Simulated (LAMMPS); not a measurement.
Segregation of Al to boundaries in Cu (fcc) at 0 K.

Level of theory: classical force field (static), pair style eam/alloy, file AlCu.eam.alloy (LAMMPS).

| boundary | strongest binding | binding sites | boundary energy |
|---|---|---|---|
| Σ11 symmetric tilt [1-10] (332) | -0.13 eV | 33 % | 0.300 J/m² |
| Σ17 symmetric tilt [001] (410) | -0.41 eV | 13 % | 0.895 J/m² |
| Σ17 symmetric tilt [1-10] (223) | -0.13 eV | 13 % | 0.559 J/m² |
| Σ21 symmetric tilt [111] (4-51) | -0.27 eV | 40 % | 0.741 J/m² |
| Σ27 symmetric tilt [1-10] (552) | -0.15 eV | 33 % | 0.815 J/m² |
| Σ3 symmetric tilt [1-10] (112) | -0.11 eV | 11 % | 0.536 J/m² |
| Σ37 symmetric tilt [001] (610) | -0.42 eV | 23 % | 0.807 J/m² |
| Σ39 symmetric tilt [111] (5-72) | -0.30 eV | 53 % | 0.859 J/m² |
| Σ51 symmetric tilt [1-10] (772) | -0.19 eV | 33 % | 0.795 J/m² |
| Σ65 symmetric tilt [001] (810) | -0.28 eV | 42 % | 0.716 J/m² |
| Σ89 symmetric tilt [001] (850) | -0.30 eV | 50 % | 0.817 J/m² |
